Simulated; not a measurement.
# A computed series for MgTe: response to strain

Take MgTe in the zinc blende structure (space group F-43m, No. 216; a = 6.368 Å) as the base. Axes: x, y, z lie along the cube axes.

Strains are applied to the cell and any free atomic positions relax.

All numbers come from LDA, PAW, 420 eV (no spin-orbit coupling).

Notes on the quantities. energy relative to the base: free energy F.

| uniaxial strain ε_zz (%) | energy relative to the base (meV/atom) |
|---|---|
| 0 | 0.0 |
| 0.5 | 0.1 |
| 1 | 0.5 |
| 1.5 | ? |
| 2 | 1.9 |
| 2.5 | 3.0 |
| 3 | 4.3 |

Problem. Fit ΔE = Aε² + Bε³ (ε in %) to the rows shown and predict the withheld row.

Solution. Least squares on the printed values gives A = 0.480 and B = -0.00075 meV/atom (largest residual 0.0 meV/atom); this predicts 1.1 meV/atom, and the run gives 1.1 meV/atom, in agreement.

No phonon test of stability was made.
